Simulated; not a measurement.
A structure of Mg-slab on WSe2 (a run towards one local minimum of the spacing) (WSe2 trigonal-prismatic (1H); facing atoms over hollows or bridges; layers strained to one cell) off equilibrium:

```xyz
7
Lattice="3.2855 0.0000 0.0000 -1.6427 2.8453 0.0000 0.0000 0.0000 31.9400" Properties=species:S:1:pos:R:3 pbc="T T T"
Se     1.6427     0.9484     9.0000
W      0.0000     1.8969    10.6800
Se     1.6427     0.9484    12.3600
Mg     0.0000     0.0000    15.2600
Mg     0.0000     1.8969    17.8200
Mg     0.0000     0.0000    20.3800
Mg     0.0000     1.8969    22.9400
```

These are PBE (plane waves to 420 eV, PAW) values and carry that method's errors. Spin–orbit coupling is left out. Its k-point mesh 15×15×1, Fermi–Dirac width 0.05 eV. A dipole correction is on.

**Question.** What forces act on the atoms (eV/Å, in the order given)?

**Answer.** 
| atom | Fx | Fy | Fz |
|---|---|---|---|
| Se1 | 0.000 | 0.000 | -0.219 |
| W2 | 0.000 | 0.000 | -0.327 |
| Se3 | 0.000 | 0.000 | 0.487 |
| Mg4 | 0.000 | 0.000 | 0.043 |
| Mg5 | 0.000 | 0.000 | 0.022 |
| Mg6 | 0.000 | 0.000 | -0.046 |
| Mg7 | 0.000 | 0.000 | 0.041 |
